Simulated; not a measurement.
Given:

```yaml
crystal:
  lattice:
    - [0.00000, 2.72172, 2.78976]
    - [2.72172, 0.00000, 2.78976]
    - [2.72172, 2.72172, 0.00000]
  atoms:
    - { symbol: Zn, position: [0.00000, 0.00000, 0.00000] }
    - { symbol: S, position: [0.25000, 0.25000, 0.25000] }
```

No spin polarisation.

All numbers come from PBE, no spin-orbit coupling. Γ-centred 10×10×10 mesh, Fermi–Dirac width 0.05 eV.

Task: Predict the band gap and stress.

Result: The band gap is 1.88 eV and the stress (xx, yy, zz, yz, xz, xy; compression positive) comes out as (-1.27, -1.27, -2.35, 0.00, 0.00, 0.00) GPa.

The cells carry an imposed strain or load. Stability against distortions was not tested. The cell was made from ZnS in the zinc blende structure (space group F-43m, No. 216) by this change: uniaxial strain ε_zz = +2.50 %.
